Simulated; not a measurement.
Structures of equal composition on the (113) surface of silicon: 1 pair of surface atoms bonded, H on both atoms of one pair (paired Si at depth 0.0 Å) alone; 1 pair of surface atoms bonded, H on all but both atoms of one pair (paired Si at depth 0.0 Å). The slabs share one bottom face, and each structure is named by its start. These are constructed structures in small cells; real faces may alloy, dewet or reconstruct in larger ones, and not all known structures of the face are among them. Slabs of about 17 Å, Fermi-Dirac smearing of 0.025 eV. Bottom of the slabs: built like the top, H on every dangling bond, free. Relaxed from the named starts with such symmetry as they have, on meshes of like density; energies extrapolated to zero smearing; spin only where a row says so; no spin-orbit coupling, no U. Brackets mark spin-polarised runs, whose order is one that fits the cell. Where a second, spin-polarised start was run, the lower counts.

These are PBE (plane waves to 420 eV, PAW) values and carry that method's errors.

Problem. Rank these by energy per 1x1 cell (lowest first), as PBE gives it.

Solution. 1 pair of surface atoms bonded, H on all but both atoms of one pair (paired Si at depth 0.0 Å) (0.000 eV [spin start, no net moment], gap 0.46 eV on the mesh), 1 pair of surface atoms bonded, H on both atoms of one pair (paired Si at depth 0.0 Å) alone (0.110 eV [spin, 2.0 μB per 2x1 cell], gap 0.35 eV on the mesh)
